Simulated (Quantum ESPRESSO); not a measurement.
Convergence test for TiPbO₃ (P4mm, 5 atoms in the cell)

```
CELL_PARAMETERS angstrom
      3.96839     0.00000     0.00000
      0.00000     3.96839     0.00000
      0.00000     0.00000     4.38404
ATOMIC_POSITIONS crystal
  Ti 0.50000 0.50000 0.58251
  Pb 0.00000 0.00000 0.12359
  O  0.00000 0.50000 0.49416
  O  0.50000 0.00000 0.49416
  O  0.50000 0.50000 0.99578
```

Computed with revPBE, SSSP 1.1.2 efficiency (PBE) pseudopotentials (plane waves; Quantum ESPRESSO 7.5).

The starting cell comes from a database of computed structures (which also holds hypothetical and non-ambient phases and stackings), without a prior relaxation at this level. Its lattice was rescaled by a random factor within 2.5 % of one. Spin-orbit coupling is off. In the base run (55 Ry), with a pressure of about -4 GPa the cell is away from its equilibrium volume at this level. In the base run, forces exceed 1 eV/Å.

Held fixed: occupations = smearing; smearing = gaussian; degauss = 0.0036749 Ry; input_dft = revpbe; K_POINTS = automatic 7 7 6 0 0 0; conv_thr = 1e-09 Ry; mixing_beta = 0.7. Moved along with it: ecutrho.

ΔF is the free energy per atom less that of the last row (110 Ry).

```csv
ecutwfc,ΔF (meV/atom),pressure (GPa),largest force (eV/Å),gap on the mesh (eV),plane waves,iterations
22 Ry,3496.7,-133.08,1.887,1.853,836,12
28 Ry,861.8,-48.03,1.028,1.983,1178,13
33 Ry,…,-20.21,1.096,1.975,1506,14
38 Ry,…,-8.55,1.109,1.976,1872,14
44 Ry,18.6,-4.32,1.107,1.975,2316,14
50 Ry,15.4,-3.84,1.108,1.975,2805,13
55 Ry,13.5,-4.01,1.108,1.975,3236,13
63 Ry,8.3,-4.12,1.109,1.975,3961,14
72 Ry,3.5,-4.01,1.111,1.975,4826,14
82 Ry,1.21,-3.88,1.111,1.975,5870,14
96 Ry,0.62,-3.82,1.111,1.975,7438,14
110 Ry,0.00,-3.86,1.112,1.975,9123,13
```

**Question.** Some entries are withheld; supply them.

**Answer.** 
- 33 Ry, ΔF (meV/atom): 243.6
- 38 Ry, ΔF (meV/atom): 60.3
